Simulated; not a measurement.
Gap of an H-capped Si nanowire along [112], 10 atoms a period besides the caps at several levels, all on one geometry.

Levels: PBE (plane waves to 420 eV, PAW); r2SCAN (plane waves to 500 eV, PAW); HSE06 run with an electronic-structure code. Unmarked values and the geometry are of the first. Mesh 1×1×6. No spin polarisation. Isolated but for its images some 11 Å away. An idealised model, cut from the bulk lattice. It keeps the symmetry and period of its start, so it need not be a minimum against all distortions. HSE06 ran on a 1×1×3 mesh and at PBE's edge points.

| level | gap (eV) |
|---|---|
| PBE | 3.62 |
| r2SCAN | (withheld) |
| HSE06 | 4.46 |

Task: Some entries are withheld; supply them.

Result: 
- r2SCAN, gap (eV): 3.95
